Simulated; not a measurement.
Base system: CaTiO$_{3}$ in the cubic perovskite structure (space group Pm-3m, No. 221; a = 3.882 Å; a model cell).

(Cell as relaxed with PBE.)

Levels (PAW, earlier PAW set): PBE (420 eV, no spin-orbit coupling); PBEsol (420 eV, spin-orbit coupling left out).

Each level relaxes its own structure.

```tsv
quantity	PBE	PBEsol
volume per atom	11.70 Å³	[?]
lattice parameter a	3.882 Å	[?]
band gap	1.90 eV	[?]
gap character	indirect, R → Γ	[?]
```

Task: What does PBEsol give?

Result: 
- volume per atom, PBEsol: 11.34 Å³
- lattice parameter a, PBEsol: 3.841 Å
- band gap, PBEsol: 1.89 eV
- gap character, PBEsol: indirect, R → Γ

PBE's volume per atom lies 0.367 Å³ above PBEsol's (3.2 %); PBE's lattice parameter a lies 0.041 Å above PBEsol's (1.1 %); the two agree on the gap character. Neither level is exact; PBEsol is the comparison here, not a measurement.

Stability against distortions was not tested. All final runs are without spin polarisation. Many cubic perovskites are stable only at high temperature; tilts and polar distortions were not tested.
